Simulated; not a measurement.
The reference is CdS in the zinc blende structure (space group F-43m, No. 216; a = 5.9266 Å).

Modification: cell and atoms relaxed at a pressure of 50 GPa.

Levels (PAW): PBE (420 eV, scalar-relativistic without spin-orbit coupling); r2SCAN (500 eV, no SOC); HSE06 (420 eV, spin-orbit coupling left out); PBE+SOC (420 eV, with spin-orbit coupling).

One geometry, relaxed with PBE, under each level:

Notes on the quantities. hole mass: the three highest valence bands, along [100], sorted by mass; they are degenerate at Γ without spin-orbit coupling.

The valence-band top lists the three highest levels at Γ (Kramers pairs under SOC), from the VBM.

| level | band gap | lowest conduction level above the VBM at special points | valence-band top at Γ | electron mass | hole mass | pressure |
|---|---|---|---|---|---|---|
| PBE | 1.71 eV | Γ 1.71 eV; X 2.79 eV; L 3.22 eV; K 3.74 eV | 0.00, 0.00, 0.00 eV | 0.17 mₑ (at Γ) | 0.18, 0.49, 0.49 mₑ (at Γ) | 50.00 GPa |
| r2SCAN | [?] | [?] | – | [?] | [?] | [?] |
| HSE06 | 2.77 eV | Γ 2.77 eV; X 3.68 eV; L 4.33 eV | – | – | – | – |
| PBE+SOC | 1.71 eV | Γ 1.71 eV; X 2.79 eV; L 3.21 eV; K 3.72 eV | 0.00, 0.00, -0.01 eV | 0.17 mₑ (at Γ) | – | 49.87 GPa |

Problem. Give the withheld r2SCAN results.

Solution. 
- r2SCAN, band gap: 2.20 eV
- r2SCAN, lowest conduction level above the VBM at special points: Γ 2.20 eV; X 3.12 eV; L 3.69 eV; K 4.09 eV
- r2SCAN, electron mass: 0.19 mₑ (at Γ)
- r2SCAN, hole mass: 0.21, 0.48, 0.48 mₑ (at Γ)
- r2SCAN, pressure: 49.18 GPa

Single points use the geometry relaxed with PBE. Their cutoffs differ, which shifts pressures a little. The spin-orbit shifts are approximate. Load acts through the strain it causes; cell and atoms are relaxed under it. Effective masses come from finite differences of ±0.01 Å⁻¹. Whether these cells are dynamically stable was not tested. Tetrahedral semiconductors of this kind turn to denser phases somewhere between about 1 and 50 GPa; those were not computed, and CdS at 50 GPa is well past its change to rock salt, so this zinc blende cell is hypothetical.
